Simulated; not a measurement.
Molecules adsorbed on C(111):H with two neighbouring bare sites

Model: C(111) 1x1 surface, 12 top atoms, 3 bilayers, bottom bilayer H-capped and fixed, every top atom capped by H; cell 7.5 x 8.7 Å; H removed to leave two neighbouring bare sites; about 5 Å thick over the host's atoms, 36 atoms held. These are PBE-D3(BJ) (plane waves to 420 eV, PAW) values and carry that method's errors. Energies are static, against the free molecule and the relaxed surface, one molecule a surface cell, each from one prepared geometry; negative means bound. Cells are small and meshes coarse, so shifts of a tenth of an eV are possible. Spin was allowed only where an open shell was expected (on metallic slabs mostly not); no spin-orbit coupling or Hubbard U.

| molecule | D3 part (eV) | adsorption energy (eV) |
|---|---|---|
| TMA | -0.55 | -0.51 |
| WF6 | -0.40 | -0.62 |
| HF | -0.13 | -0.53 |
| TiCl4 | -0.67 | -0.77 |
| H2 | -0.09 | -0.11 |
| H2O | -0.18 | -0.37 |
| HfCl4 | -0.64 | ? |

Q: Fit the adsorption energy against its dispersion part for the complete rows, predict the missing entry, and say how much of the binding the dispersion term explains on this surface.

A: Means: D3 part -0.337, adsorption energy -0.485 eV; sum of products of deviations 0.2101, sum of squared deviations of the D3 part 0.2887; slope 0.73, intercept -0.24 eV, scatter 0.13 eV (root mean square). Prediction: 0.73 x (-0.64) + (-0.24) = -0.71 eV; computed: -0.59 eV, a miss of 0.12 eV. The line accounts for 60 % of the variance of the fitted rows.

Here TMA is trimethylaluminium monomer, Al(CH3)3.
